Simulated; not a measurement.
Chalcopyrite LiInTe2, treated with rVV10 (plane waves, PAW).

Numerical settings: plane-wave cutoff 520 eV, 8×8×8 k mesh, Fermi–Dirac smearing 0.01 eV, scalar-relativistic PAW data made under PBE.

Energies at three volumes about the minimum:

| V (Å³/atom) | E − E_lowest (meV/atom) |
|---|---|
| 33.011 | 1.18 |
| 33.685 | 0.00 |
| 34.359 | 1.00 |

**Question.** Fit a parabola by hand: where is the minimum, and what is the bulk modulus?

**Answer.** Slopes: (0.00 − 1.18)/(33.685 − 33.011) = -1.751 and (1.00 − 0.00)/(34.359 − 33.685) = 1.484 meV/Å³. Curvature E″ = 2 × (1.484 − (-1.751))/(34.359 − 33.011) = 4.800 meV/Å⁶. From the middle of the first interval, the slope vanishes at V0 = 33.3480 − (-1.751)/4.800 = 33.713 Å³/atom. B = V0 E″ = 33.713 × 4.800 meV/Å³ × 0.1602 GPa per meV/Å³ = 25.9 GPa. The full Birch–Murnaghan fit to all volumes gives V0 = 33.701 Å³/atom and B0 = 25.8 GPa.

Shape and atoms are relaxed at each volume.

Note: the volume lies 6 % above that of the published cell; the bulk modulus comes from volumes at which shape and atoms were relaxed.
